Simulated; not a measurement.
A structure of fcc Pd (1 1 1) on rock-salt PbTe (1 1 1) (film strained to the substrate, started from cuts of the bulks and a machine-learned relaxation; slabs Pb4Te4 and Pd12, which can lie off the formulas) off equilibrium:

```xyz
20
Lattice="4.6466 0.0000 -0.0329 -2.3233 4.0240 0.0460 -0.7632 -0.1455 25.1207" Properties=species:S:1:pos:R:3 pbc="T T T"
Pb    -0.9204     3.6075     3.0986
Pb     1.3556     2.0182     6.8842
Pb     3.7201     0.7460    10.6448
Pb    -0.8061     3.6005    14.5773
Te     1.4930     2.3559     1.0617
Te     3.6872     0.8484     4.7850
Te    -0.9510     3.3665     8.6617
Te     1.4334     2.1269    12.4174
Pd     0.8094     3.7063    16.7935
Pd     0.7874     1.0342    16.7487
Pd    -1.5355     2.3512    16.8779
Pd     2.3603     1.0111    19.1850
Pd     0.0513     2.3520    19.2061
Pd    -2.2843     3.6971    19.2322
Pd     1.6227     2.3341    21.6332
Pd    -0.7283     3.6601    21.5768
Pd    -0.7331     1.0054    21.5719
Pd     0.7437     3.6442    23.9182
Pd     0.7479     0.9160    23.8728
Pd    -1.5827     2.2711    24.8337
```

Computed with PBE (plane waves to 420 eV, PAW). Spin–orbit coupling is left out; the runs are not spin-polarised. Its k-point mesh 8×8×1, Fermi–Dirac width 0.05 eV.

Q: What forces act on the atoms (eV/Å, in the order given), and what is the pressure?

A: 
```
atom      Fx      Fy      Fz
----  ------  ------  ------
Pb1   -0.020   0.015  -0.060
Pb2    0.017   0.070   0.074
Pb3    0.033   0.044   0.123
Pb4   -0.018  -0.077  -0.588
Te5   -0.070  -0.162  -0.391
Te6    0.122   0.069   0.071
Te7    0.027   0.157  -0.101
Te8   -0.019  -0.068   0.009
Pd9    0.020   0.037   0.195
Pd10   0.010   0.036   0.248
Pd11  -0.030  -0.055   0.154
Pd12  -0.006  -0.011   0.078
Pd13  -0.029   0.007   0.033
Pd14   0.027  -0.019   0.094
Pd15  -0.038  -0.020  -0.149
Pd16  -0.021   0.100   0.131
Pd17  -0.009  -0.108   0.079
Pd18   0.028   0.006   0.074
Pd19   0.005  -0.063   0.028
Pd20  -0.029   0.042  -0.103
```

Pressure: 2.26 GPa.
